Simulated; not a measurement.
Consider PbTe in the rock salt structure (space group Fm-3m, No. 225; a = 6.569 Å). Axes: x, y, z lie along the cube axes.

The values are results of Kohn–Sham DFT with the PBE functional, run with PAW and 420 eV plane waves, no spin-orbit coupling, not measurements.

The change: tensor shear ε_yz = +1.66 % (engineering shear γ = 0.0332); the atoms relax in the strained cell.

Q: Predict the stress tensor and what it implies for the stiffness.

A: Stress of the strained cell less that of the base (GPa, compression positive):
```
  -0.01    0.00    0.00
   0.00    0.01   -0.47
   0.00   -0.47    0.01
```

Then −Δσ/γ with γ = 2ε = 0.0332 gives secant stiffness values (nonlinear terms included at this strain): C44 ≈ 14 GPa.

Whether these cells are dynamically stable was not tested.
